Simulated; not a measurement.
BeTe, response to strain

The reference is BeTe in the zinc blende structure (space group F-43m, No. 216).

```
BeTe
1.0
    0.00000     2.80217     2.80217
    2.80217     0.00000     2.80217
    2.80217     2.80217     0.00000
Be Te
1 1
Direct
  0.00000   0.00000   0.00000
  0.25000   0.25000   0.25000
```

Cartesian axes are those of the cell as printed.

Strains are applied to the cell and any free atomic positions relax.

Computed with PBEsol (plane waves to 420 eV, PAW, spin-orbit coupling left out).

Notes on the quantities. energy relative to the base: free energy F.

```json
[
 {"variant": "base", "band gap": "1.84 eV", "energy relative to the base": "0 meV/atom", "smallest direct gap": "3.61 eV", "shortest interatomic distance": "2.427 Å"},
 {"variant": "tensor shear ε_xy = +2.00 %", "band gap": "1.57 eV", "energy relative to the base": "+5.6 meV/atom", "smallest direct gap": "3.22 eV", "shortest interatomic distance": "2.411 Å"},
 {"variant": "tensor shear ε_xy = +1.43 %", "band gap": "1.67 eV", "energy relative to the base": "+2.8 meV/atom", "smallest direct gap": "3.35 eV", "shortest interatomic distance": "2.416 Å"},
 {"variant": "tensor shear ε_xy = +1.71 %", "band gap": "1.62 eV", "energy relative to the base": "+4.1 meV/atom", "smallest direct gap": "3.29 eV", "shortest interatomic distance": "2.414 Å"},
 {"variant": "tensor shear ε_xy = +0.57 %", "band gap": "1.78 eV", "energy relative to the base": "+0.4 meV/atom", "smallest direct gap": "3.51 eV", "shortest interatomic distance": "2.422 Å"},
 {"variant": "tensor shear ε_xy = +0.86 %", "band gap": "1.74 eV", "energy relative to the base": "+1.0 meV/atom", "smallest direct gap": "3.45 eV", "shortest interatomic distance": "2.420 Å"},
 {"variant": "tensor shear ε_xy = +1.14 %", "band gap": "1.71 eV", "energy relative to the base": "+1.8 meV/atom", "smallest direct gap": "3.40 eV", "shortest interatomic distance": "2.418 Å"},
 {"variant": "tensor shear ε_xy = +0.29 %", "band gap": "1.81 eV", "energy relative to the base": "+0.1 meV/atom", "smallest direct gap": "3.56 eV", "shortest interatomic distance": "2.424 Å"}
]
```

Spin-orbit coupling, missing from the scalar runs, can matter with Te. No phonon test of stability was made.

The program is a first-principles code.
